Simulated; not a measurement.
## A computed series for PbS: response to strain

Consider PbS in the rock salt structure (space group Fm-3m, No. 225).

```
CELL_PARAMETERS angstrom
      0.00000     3.00445     3.00445
      3.00445     0.00000     3.00445
      3.00445     3.00445     0.00000
ATOMIC_POSITIONS crystal
  Pb 0.00000 0.00000 0.00000
  S  0.50000 0.50000 0.50000
```

Cartesian axes are those of the cell as printed.

Strains are applied to the cell and any free atomic positions relax.

All numbers come from PBE (PAW, without spin-orbit coupling).

Candidates:
(a) tensor shear ε_xy = +1.71 %
(b) tensor shear ε_xy = +0.86 %
(c) tensor shear ε_xy = +1.14 %
(d) tensor shear ε_xy = +0.57 %
(e) tensor shear ε_xy = +1.43 %

Base values:

```
Quantity    Value
--------  -------
Band gap  0.49 eV
```

Question: Order them by band gap, highest first.

Answer: (d) tensor shear ε_xy = +0.57 % (0.44 eV), (b) tensor shear ε_xy = +0.86 % (0.42 eV), (c) tensor shear ε_xy = +1.14 % (0.39 eV), (e) tensor shear ε_xy = +1.43 % (0.36 eV), (a) tensor shear ε_xy = +1.71 % (0.34 eV)

With Pb present, leaving out spin-orbit coupling can change the band edges. Gaps are Kohn–Sham eigenvalue differences; semilocal functionals usually give less than the measured gap. Stability against distortions was not tested.
